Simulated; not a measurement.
Results of PBEsol-D3(BJ) (plane waves, PAW) for AlB2-type AlB2.

Run with plane-wave cutoff 520 eV, 24×24×18 k mesh (along the axes of the cell as run), Fermi–Dirac smearing 0.05 eV, scalar-relativistic PAW data made under PBE.

Response to compression and expansion:

Shape and atoms are relaxed at each volume.

```csv
V (Å³/atom),P (GPa),c (Å),a (Å)
7.919,8.53,3.167,2.943
8.084,4.06,3.197,2.960
8.249,0.00,3.226,2.976
8.414,-3.69,3.256,2.992
8.579,-7.05,3.285,3.008
```

Note: the bulk modulus comes from volumes at which shape and atoms were relaxed.
